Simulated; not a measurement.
## Unnamed-code run on BP (R3m, 2 atoms in the cell): self-consistent single point

Method of the run: PBE (plane waves, PAW; the unnamed code).

This input was run:

Unnamed-code input:
```yaml
# BP
crystal:
  lattice:
    - [0.000000, 2.281350, 2.281350]
    - [2.281350, 0.000000, 2.281350]
    - [2.281350, 2.281350, 0.000000]
  atoms:
    - { symbol: B, position: [0.006327, 0.006327, 0.006327] }
    - { symbol: P, position: [0.250000, 0.250000, 0.250000] }
basis:
  ecutwfc: 420.0 eV
kpoints:
  mp_grid: { grid: [9, 9, 9] }
hamiltonian:
  xc: pbe
  pseudopotentials: { kind: paw }
scf:
  occupations: { method: fermi_dirac, width: 0.05 eV }
output:
  forces: true
  eigenvalues: true
  stress: true
```

Log, with long lists cut:

```
WARN dft: RAYON_NUM_THREADS=1 ignored (pool sized by the plan → 1); use --threads N
Pseudopotentials: kind: paw
Pseudopotential: B, paw, valence charge 3
Pseudopotential: P, paw, valence charge 5
Crystal: 2 atoms, lattice volume = 23.747 Å³
Basis set: ecut = 420 eV, 459 PW (Γ), exchange–correlation on 48×48×48 points (8 copies of the dense FFT grid, shifted against one another)
Bands: 8, of which v1, the nominal top of the filled ones, is band 4 counted from 1 (3 counted from 0)
Symmetry: 6 space group operations
Space group: R3m (ITA 160), of the structure as read, at distance tolerance 2.9e-5 Å
k-points: 85 of 729 (time reversal used)
Initial density: superposition of atomic densities (neutral atoms: chi_scale 0, normalization atom), corrected by the library's trained network
Initial wavefunctions: pseudopotential atomic-orbital guess
Eigensolver: davidson
Functional: x = pbe(κ = 0.804, μ = 0.2195149727645171), c = pbe(β = 0.06672455060314922)
SCF iter   1: F=—  HF=-912.420946 eV  |F-HF|=—  |Δ(HF+E_count)|=         —  Δρ=1.56e-3  dr2=5.27e-4  ethr=1.77e-3  ⟨swp⟩=6.1  Hψ=6282  notcnv=0
all-band conjugate gradients solve this SCF's bands
preconditioner: auto → none
SCF iter   2: F=—  HF=-912.421077 eV  |F-HF|=—  |Δ(HF+E_count)|=   1.32e-4  Δρ=8.95e-4  dr2=1.93e-4  ethr=6.59e-6  ⟨swp⟩=2.2  Hψ=1709  notcnv=0
SCF iter   3: F=—  HF=-912.421037 eV  |F-HF|=—  |Δ(HF+E_count)|=   3.99e-5  Δρ=4.12e-4  dr2=1.99e-5  ethr=2.42e-6  ⟨swp⟩=2.0  Hψ=957  notcnv=0
SCF iter   4: F=—  HF=-912.421059 eV  |F-HF|=—  |Δ(HF+E_count)|=   2.10e-5  Δρ=1.31e-4  dr2=5.10e-6  ethr=2.49e-7  ⟨swp⟩=2.0  Hψ=1018  notcnv=0
SCF iter   5: F=—  HF=-912.421057 eV  |F-HF|=—  |Δ(HF+E_count)|=   1.17e-6  Δρ=3.83e-5  dr2=4.40e-7  ethr=6.37e-8  ⟨swp⟩=2.0  Hψ=943  notcnv=0
SCF iter   6: F=-912.421057 eV  HF=-912.421057 eV  |F-HF|=2.50e-8  |Δ(HF+E_count)|=   1.11e-7  Δρ=1.07e-5  dr2=3.47e-8  ethr=1.25e-9  ⟨swp⟩=5.5  Hψ=3494  notcnv=0
SCF 1 converged in 6 iterations: F = -912.421057 eV  dr2 = 3.47e-8
SCF converged after 6 iterations
Free energy (F): -912.421057 eV
Harris-Foulkes:  -912.421057 eV  (|F-HF|=2.50e-8)
Internal energy: -912.421057 eV  (E = F + TS)
E sigma→0 (E₀):  -912.421057 eV
Entropy (-TS):   -0.000000 eV (-0.000 meV/atom)
Fermi energy:    9.758951 eV
--- Per-component energies (eV) ---
  E_band       = 20.903387
  E_kinetic    = 120.923456
  E_local      = -69.144897  (includes V_loc(G=0)·N_el)
  E_nonlocal   = 44.940228
  E_hartree    = 17.270624
  E_xc         = -94.590281
  E_vxc        = -100.180807  (∫ρ·V_xc dr)
  E_paw        = -647.925523  (= ΣΔE_a)
  E_vpaw       = -10.176104  (= ΣTr[D̂ρ^β])
  E_aug_tail   = 0.000000  (compensation charges beyond the density's cutoff)
  E_ewald      = -283.894664
  E_smearing   = -0.000000  (= −TS)
  E_closure    = 0.000000  (closes the sum)
  Σ components = -912.421057   (vs F -912.421057, Δ=0.00e0)
--- Forces (eV/Å), atoms counted from 1 ---
  atom   1  B     -0.57957979    -0.57957979    -0.57957979
  atom   2  P      0.57956603     0.57956603     0.57956603
  max |Σ_I F_I| component: 1.38e-5 eV/Å
--- Stress (GPa, compression-positive) ---
       -1.262683       1.461496       1.461496
        1.461496      -1.262683       1.461496
        1.461496       1.461496      -1.262683
  P = ⅓ Tr σ = -1.2627 GPa (-12.627 kbar)
  The stress holds the Pulay correction. Without it, at fixed plane waves, as pw.x and ABINIT print it: P = -1.3886 GPa
--- Band table (eV; the first three rows and the last of 85) ---
  k-point 0: bands = ["-6.2719", "8.6040", "9.2686", "9.2686", "12.2650", "12.2650", "12.7264", "16.1597"]
  k-point 1: bands = ["-6.0532", "7.5675", "8.4129", "8.9073", "12.7259", "12.7635", "13.2009", "16.8177"]
  k-point 2: bands = ["-5.4086", "4.9572", "7.8116", "8.2866", "12.9416", "13.3958", "13.9115", "18.1839"]
  k-point 84: bands = ["-2.7954", "0.1360", "6.2513", "7.0973", "12.9812", "14.3390", "14.4994", "19.4680"]
```

The run converged in 6 iterations.

The starting cell has typed, rounded lattice constants, without a prior relaxation at this level. Its lattice was rescaled by up to half a per cent. One atom was moved a little off its site on purpose. Forces in this geometry exceed 1 eV/Å. The unnamed code's pressure includes its estimate of the finite-basis (Pulay) stress.
